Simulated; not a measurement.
# Sc: point defects

Start from a 16-atom supercell of Sc in the hcp (Mg type) structure (space group P6_3/mmc, No. 194) at its relaxed geometry.

```yaml
crystal:
  lattice:
    - [6.63885, 0.00000, -5.16637]
    - [-3.31943, 5.74941, 0.00000]
    - [6.63885, 0.00000, 5.16637]
  atoms:
    - { symbol: Sc, position: [0.70833, 0.33333, 0.45833] }
    - { symbol: Sc, position: [0.70833, 0.83333, 0.45833] }
    - { symbol: Sc, position: [0.95833, 0.33333, 0.70833] }
    - { symbol: Sc, position: [0.95833, 0.83333, 0.70833] }
    - { symbol: Sc, position: [0.20833, 0.33333, 0.95833] }
    - { symbol: Sc, position: [0.20833, 0.83333, 0.95833] }
    - { symbol: Sc, position: [0.45833, 0.33333, 0.20833] }
    - { symbol: Sc, position: [0.45833, 0.83333, 0.20833] }
    - { symbol: Sc, position: [0.04167, 0.16667, 0.29167] }
    - { symbol: Sc, position: [0.04167, 0.66667, 0.29167] }
    - { symbol: Sc, position: [0.29167, 0.16667, 0.54167] }
    - { symbol: Sc, position: [0.29167, 0.66667, 0.54167] }
    - { symbol: Sc, position: [0.54167, 0.16667, 0.79167] }
    - { symbol: Sc, position: [0.54167, 0.66667, 0.79167] }
    - { symbol: Sc, position: [0.79167, 0.16667, 0.04167] }
    - { symbol: Sc, position: [0.79167, 0.66667, 0.04167] }
```

One neutral defect a cell, atoms relaxed at fixed cell.

Level of theory: PBE (PAW, no SOC).

| variant | pressure | largest displacement of a host atom from its site in the perfect cell |
|---|---|---|
| perfect supercell | 0.0 GPa | – |
| Sc vacancy, symmetric start | -0.8 GPa | 0.06 Å |
| H interstitial (started 2.31 Å from the nearest host atom) | 0.0 GPa | 0.02 Å |
| V on a Sc site, symmetric start | -1.7 GPa | 0.09 Å |
| Li interstitial (started 2.31 Å from the nearest host atom) | 2.3 GPa | 0.47 Å |
| Ca on a Sc site | ___ | ___ |

What belongs in the blanks?


- Ca on a Sc site, pressure: 1.5 GPa
- Ca on a Sc site, largest displacement of a host atom from its site in the perfect cell: 0.08 Å

Other magnetic orders, which the real material may have, were not ruled out. In so small a cell the defect repeats every few ångströms: this is an ordered compound, not a dilute defect. Defects with a symmetric start kept the site's symmetry and may sit on a saddle; the others started slightly shaken. The H was set in an octahedral site and stayed there, though H in hcp Sc prefers tetrahedral sites, so its row is for a metastable site. Spin-polarised in the final run: V on a Sc site; the other runs are not.
